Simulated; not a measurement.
Take a 16-atom supercell of AlN in the wurtzite structure (space group P6_3mc, No. 186; a = 3.1066 Å, c = 4.9780 Å) at its relaxed geometry as the base.

Method: r2SCAN (PAW; 500 eV plane waves; spin-orbit coupling left out), earlier PAW set.

Base values:

* **Pressure**: 0.0 GPa
* **Mean distance from the defect site to its nearest host atoms**: 1.89 Å

Modification: one N atom is replaced by P, atoms relaxed at fixed cell, starting from a slightly rattled geometry.

Q: What does the calculation give for the largest displacement of a host atom from its site in the perfect cell after the change?

A: The largest displacement of a host atom from its site in the perfect cell is 0.49 Å.

Q: How does this affect the pressure?

A: The pressure goes from zero to 20.2 GPa.

Q: What does the calculation give for the mean distance from the defect site to its nearest host atoms after the change?

A: The mean distance from the defect site to its nearest host atoms rises by 0.27 Å, from 1.89 Å to 2.16 Å.

Other magnetic orders, which the real material may have, were not ruled out. The cell is small, so the values are those of an ordered compound at a high defect concentration; dilute-limit values will differ. Seeded moments were not kept for P on a N site. The defect cell is spin-polarised and ends with 0.0 μB.
